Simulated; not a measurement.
```
CELL_PARAMETERS angstrom
      0.05421     2.71037     2.71037
      2.71037     0.05421     2.71037
      2.76458     2.76458     0.00000
ATOMIC_POSITIONS crystal
  K  0.00000 0.00000 0.00000
  F  0.50000 0.50000 0.50000
```

No spin polarisation.

Calculations: PBE (PAW; 420 eV plane waves; spin-orbit coupling left out). k-mesh 11×11×11 (Γ-centred); smearing 0.05 eV (Fermi–Dirac).

Task: Predict the band gap, electron mass and pressure.

Result: 
- Band gap: 5.94 eV
- Electron mass: 0.55 mₑ (at Γ)
- Pressure (mean of the normal stresses, compression positive): 0.0 kbar

The cells carry an imposed strain or load. Effective masses come from finite differences of ±0.01 Å⁻¹. Stability against distortions was not tested. The cell was made from KF in the rock salt structure (space group Fm-3m, No. 225) by this change: tensor shear ε_xy = +2.00 %.
